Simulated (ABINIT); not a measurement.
Input and output of a self-consistent single point for In (I4/mmm, 1 atom in the cell) (ABINIT)

Computed with PBE, norm-conserving pseudopotentials (PseudoDojo nc-sr-05 PBE standard) (plane waves; ABINIT).

This input was run:

```
# In, PseudoDojo nc-sr-05 PBE standard
pp_dirpath "./"
pseudos "In.upf"
acell 6.3195504919 6.3195504919 6.3195504919
rprim
        -0.4800272685    0.4800272685    0.7342667383
         0.4800272685   -0.4800272685    0.7342667383
         0.4800272685    0.4800272685   -0.7342667383
natom 1
ntypat 1
znucl 49
typat 1
xcart    0.0000000000    0.0000000000    0.0000000000
ecut 70 Ry
occopt 3
tsmear 0.00367493
nband 12
kptopt 1
ngkpt 19 19 19
nshiftk 1
shiftk 0 0 0
nstep 100
tolvrs 1.0e-10
prtwf 0
prtden 0
enunit 2
```

The program printed (abridged):

```
 Symmetries : space group I4/m m m (#139); Bravais tI (body-center tetrag.)

 -outvars: echo values of preprocessed input variables --------
            acell      6.3195504919E+00  6.3195504919E+00  6.3195504919E+00 Bohr
             ecut      3.50000000E+01 Hartree
           enunit           2
              ixc     -101130
         kptrlatt       19    0    0      0   19    0      0    0   19
          kptrlen      1.15275149E+02
            natom           1
            nband          12
            ngfft          36      36      36
             nkpt         550
            nstep         100
             nsym          16
           ntypat           1
           occopt           3
            rprim     -4.8002726850E-01  4.8002726850E-01  7.3426673830E-01
                       4.8002726850E-01 -4.8002726850E-01  7.3426673830E-01
                       4.8002726850E-01  4.8002726850E-01 -7.3426673830E-01
          spgroup         139
           tolvrs      1.00000000E-10
           tsmear      3.67493000E-03 Hartree
            typat      1
            znucl       49.00000

== DATASET  1 ==================================================================

 Real(R)+Recip(G) space primitive vectors, cartesian coordinates (Bohr,Bohr^-1):
 R(1)= -3.0335566  3.0335566  4.6402357  G(1)=  0.0000000  0.1648230  0.1077531
 R(2)=  3.0335566 -3.0335566  4.6402357  G(2)=  0.1648230  0.0000000  0.1077531
 R(3)=  3.0335566  3.0335566 -4.6402357  G(3)=  0.1648230  0.1648230  0.0000000
 Unit cell volume ucvol=  1.7080644E+02 bohr^3
 Angles (23,13,12)=  1.22625634E+02  1.22625634E+02  8.55094146E+01 degrees

 getcut: wavevector=  0.0000  0.0000  0.0000  ngfft=  36  36  36
         ecut(hartree)=     35.000   => boxcut(ratio)=   2.14019

12 -101130 2 -1 1964                          pspcod,pspxc,lmax,lloc,mmax
     nproj     2     2     2

   3.29247766E+02                                ecore*ucvol(ha*bohr**3)

_setup2: Arith. and geom. avg. npw (full set) are    1689.345    1689.329

--- !BeginCycle
solver: {iscf: 7, nstep: 100, nline: 4, wfoptalg: 0, }
tolerances: {tolvrs: 1.00E-10, }
...

     iter   Etot(hartree)      deltaE(h)  residm     vres2
 ETOT  1  -66.341849387038    -6.634E+01 7.446E-01 2.501E+00
 ETOT  2  -66.451728794751    -1.099E-01 1.378E-01 6.932E-01
 ETOT  3  -66.451776124462    -4.733E-05 1.767E-02 1.684E-01
 ETOT  4  -66.451807829185    -3.170E-05 6.850E-03 1.718E-02
 ETOT  5  -66.451810181714    -2.353E-06 8.306E-03 1.424E-04
 ETOT  6  -66.451810196501    -1.479E-08 2.734E-03 7.927E-06
 ETOT  7  -66.451810197666    -1.165E-09 2.573E-03 3.967E-08
 ETOT  8  -66.451810197672    -6.622E-12 1.764E-03 1.939E-09
 ETOT  9  -66.451810197674    -1.478E-12 1.780E-03 2.717E-11

 At SCF step    9       vres2   =  2.72E-11 < tolvrs=  1.00E-10 =>converged.

 Cartesian components of stress tensor (hartree/bohr^3)
  sigma(1 1)= -1.23442086E-04  sigma(3 2)=  0.00000000E+00
  sigma(2 2)= -1.23442086E-04  sigma(3 1)=  0.00000000E+00
  sigma(3 3)= -1.18425168E-04  sigma(2 1)=  0.00000000E+00

 ----iterations are completed or convergence reached----

 reduced coordinates (array xred) for    1 atoms
       0.000000000000      0.000000000000      0.000000000000
 cartesian forces (eV/Angstrom) at end:
    1     -0.00000000000000    -0.00000000000000    -0.00000000000000
 frms,max,avg= 0.0000000E+00 0.0000000E+00   0.000E+00  0.000E+00  0.000E+00 e/A
 length scales=  6.319550491900  6.319550491900  6.319550491900 bohr
              =  3.344162088847  3.344162088847  3.344162088847 angstroms
 Fermi (or HOMO) energy (hartree) =   0.25737   Average Vxc (hartree)=  -0.39430
 Eigenvalues (hartree) for nkpt= 550  k points:
 kpt#   1, nband= 12, wtk=  0.00015, kpt=  0.0000  0.0000  0.0000 (reduced coord)
  -0.28672   -0.28202   -0.28202   -0.27897   -0.27480   -0.10259    0.65579    0.65579
   0.66268    0.69422    0.78302    0.78440
      occupation numbers for kpt#   1
   2.00000    2.00000    2.00000    2.00000    2.00000    2.00000    0.00000    0.00000
   0.00000    0.00000    0.00000    0.00000
 prteigrs : prtvol=0 or 1, do not print more k-points.

 Fermi (or HOMO) energy (eV) =   7.00336   Average Vxc (eV)= -10.72953
 Eigenvalues (   eV  ) for nkpt= 550  k points:
 kpt#   1, nband= 12, wtk=  0.00015, kpt=  0.0000  0.0000  0.0000 (reduced coord)
  -7.80195   -7.67402   -7.67402   -7.59107   -7.47778   -2.79164   17.84504   17.84504
  18.03245   18.89067   21.30706   21.34455
 prteigrs : prtvol=0 or 1, do not print more k-points.

--- !EnergyTerms
comment             : Components of total free energy in Hartree
kinetic             :  4.18235276873664E+01
hartree             :  1.34816756420484E+01
xc                  : -2.00450586109142E+01
Ewald energy        : -4.39810416768522E+01
psp_core            :  1.92760750437403E+00
local_psp           : -4.48750281858277E+01
non_local_psp       : -1.47829672037868E+01
internal            : -6.64512848435922E+01
'-kT*entropy'       : -5.25354081654369E-04
total_energy        : -6.64518101976738E+01
total_energy_eV     : -1.80824571548077E+03
band_energy         : -2.45231751945970E+00
...

-Cartesian components of stress tensor (GPa)         [Pressure=  3.5826E+00 GPa]
- sigma(1 1)= -3.63179095E+00  sigma(3 2)=  0.00000000E+00
- sigma(2 2)= -3.63179095E+00  sigma(3 1)=  0.00000000E+00
- sigma(3 3)= -3.48418814E+00  sigma(2 1)=  0.00000000E+00

 Calculation completed.
```

The run converged in 9 iterations.

The starting cell comes from a database of computed structures (which also holds hypothetical and non-ambient phases and stackings), without a prior relaxation at this level. Its lattice was rescaled by a random factor within 2.5 % of one. With a pressure of about 4 GPa the cell is away from its equilibrium volume at this level.

Cost on one core of a shared machine: roughly 4 min.
